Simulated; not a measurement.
BP (Imm2), PBE with spin-orbit coupling, rigid bands: Condition of this run: biaxial stress in (110) of -8 GPa (compression positive) (the target of the relaxation). band gap 1.06 eV, N_c = 2.79e19 cm⁻³ and N_v = 8.41e18 cm⁻³ at 300 K, conductivity masses along z (a = (-0.03, 2.27, 2.31) Å; b = (2.27, -0.03, 2.31) Å; c = (2.25, 2.25, 0.00) Å) of 0.244 mₑ (electrons) and 0.309 mₑ (holes). Take k_BT = 0.02585 eV.

Task: Find the intrinsic carrier density and the intrinsic Fermi level.

Result: n_i = √(N_c N_v) exp(−E_g/2k_BT) = 1.53e19 × exp(−20.50) = 1.9e10 cm⁻³. The level lies (k_BT/2) ln(N_v/N_c) = -16 meV from mid-gap (positive towards the conduction band). Each 0.1 eV added to the gap lowers n_i by a factor of 6.9.

Task: What thermal injection velocity √(2k_BT/πm) limits a ballistic channel along the direction named?

Result: 1.09e7 cm/s for electrons and 9.68e6 cm/s for holes, a ratio of √(m_h/m_e) = 1.13, for dilute carriers.

Task: What built-in voltage has an abrupt junction with N_A = 1e16 and N_D = 1e18 cm⁻³, all dopants ionised?

Result: V_bi = E_g/e − (k_BT/e) ln(N_c N_v/(N_A N_D)) = 1.06 − 0.02585 × 10.06 = 0.80 V. It follows the computed gap one for one.

Rigid, parabolic bands with the computed gap; masses take one relaxation time for all states. Geometry: cell and atoms relaxed with PBEsol.
